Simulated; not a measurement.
# Defect calculation: W vacancy + H interstitial in bcc W

Computed with PBE, PAW (plane waves to 420 eV). Cell and caveats: 54-site cell; 4×4×4 shifted k-points; start: the W site; off centre in the vacancy; no spin–orbit coupling; energies good to tenths of an eV; the relaxation kept the symmetry of the starting site; relaxed from one start, so a lower configuration may exist.

Neighbours after relaxation, in Å: of the emptied site: H 1.28; of the H atom: W 1.89, W 2.27, W 2.27, W 2.27, W 2.27.

Formation energies E_f are those of the neutral cell. Chemical conditions: host crystal and elements as references (Δμ(W) = 0.00 eV, Δμ(H) = 0.00 eV; H taken from its element, since no compound that bounds it was computed at this level; only phases computed here count, gases as isolated molecules at 0 K). Reference phases: H: H2 molecule in a box, W: bcc W.

```tsv
charge	moment (μB)	point group	largest move off a lattice site (Å)	E_f, host crystal and elements as references (eV)
0	not spin-polarised	C4v	0.02	2.84
```

Point groups are those of the whole cell at tolerances of 0.03 and 0.1 Å ("near" where only the looser one holds); none is given for unsettled states.
